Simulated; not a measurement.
Structures of equal composition on the (111) surface of silicon: C on one of 4 surface atoms, no caps; C on one of 4 atoms under the surface, no caps. C takes the place of the Si atom named (it is not adsorbed on it), and without caps the top dangling bonds stay open. The slabs share one bottom face, and each structure is named by its start. These are constructed structures in small cells; real faces may alloy, dewet or reconstruct in larger ones, and not all known structures of the face are among them. Slabs of 32 host sites (Si or C) and 4 H atoms, Fermi-Dirac smearing of 0.025 eV. Bottom of the slabs: built like the top, H on every dangling bond, free. Relaxed from the named starts with such symmetry as they have, on meshes of like density; energies extrapolated to zero smearing; no spin-orbit coupling, no U. Both runs are without spin polarisation; the open dangling bonds could carry moments, which may shift or reverse a small energy difference.

All values below come from PBE (plane waves to 420 eV, PAW).

Question: Order them by energy per 1x1 cell (lowest first) at the level PBE, without spin polarisation.

Answer: C on one of 4 surface atoms, no caps (0.000 eV (C keeps its 3 Si neighbours), no gap on the mesh), C on one of 4 atoms under the surface, no caps (0.032 eV (like top atoms buckled by 1.2 Å), no gap on the mesh)
